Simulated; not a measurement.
# A computed series for hypothetical fluorite TeO2: thickness series

Start from TeO₂ in the fluorite structure (space group Fm-3m, No. 225; a = 5.324 Å; a hypothetical phase, not in the database extracts checked). Axes: x, y, z lie along the cube axes.

Free-standing slabs (3 atom(s) a layer) normal to [111] with 15 Å of vacuum; in-plane cell held at bulk. The atoms were relaxed from the bulk-like cut, and all three slabs kept its symmetry (P-3m1, with inversion); lower-symmetry distortions were not tried and could change the gaps.

Method: plane-wave PAW DFT at the PBEsol level (unnamed code 420 eV), no spin-orbit coupling.

Candidates:
(a) 3 layers
(b) 5 layers
(c) 2 layers

For the base:

Band gap: 0.73 eV

Task: Order them by band gap, highest first.

Result: (c) 2 layers (2.05 eV), (a) 3 layers (1.19 eV), (b) 5 layers (1.16 eV). (a) and (b) are nearly tied, and their order could change on a k-mesh denser than the 10×10×1 used.

Spin-orbit coupling, missing from the scalar runs, can matter with Te. No phonon test of stability was made.
